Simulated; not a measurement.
wurtzite ZnO, (0001) cell, strained to GaN (held in plane at the lattice of GaN): strain -1.87 and -1.87 % in plane, +1.69 % along the normal after relaxing.

```yaml
crystal:
  lattice:
    - [3.21814, 0.00000, 0.00000]
    - [-1.60907, 2.78699, 0.00000]
    - [0.00000, 0.00000, 5.38329]
  atoms:
    - { symbol: Zn, position: [0.33333, 0.66667, 0.00284] }
    - { symbol: O, position: [0.33333, 0.66667, 0.37316] }
    - { symbol: Zn, position: [0.66667, 0.33333, 0.50284] }
    - { symbol: O, position: [0.66667, 0.33333, 0.87316] }
```

Levels used, each named beside its values: PBE (plane waves to 420 eV, PAW); r2SCAN (plane waves to 500 eV, PAW); PBE with spin-orbit coupling (plane waves to 420 eV, PAW); HSE06 (plane waves to 420 eV, PAW); HSE06 with spin-orbit coupling (plane waves to 420 eV, PAW). Geometries and values that name no level are of the first. Values not marked SOC have no spin–orbit coupling; PBE gaps are too small against experiment. Its k-point mesh 12×12×6, Fermi–Dirac width 0.01 eV. HSE06 ran on meshes of its own (9×9×4, 6×6×3); its edges and gaps are taken over the mesh and over extra points off it, mostly where PBE has its edges.

All levels ran on one geometry.

| level | mesh | gap (eV) | valence edge over the mean potential (eV) | conduction edge (eV) |
|---|---|---|---|---|
| PBE | 12×12×6 | 0.72 | 3.32 | 4.04 |
| r2SCAN | 12×12×6 | 1.15 | 2.94 | 4.09 |
| HSE06 | 9×9×4 | 2.41 | 2.05 | 4.46 |
| PBE+SOC | 12×12×6 | 0.70 | 3.33 | 4.04 |
| HSE06+SOC | 6×6×3 | 2.41 | 2.06 | 4.47 |
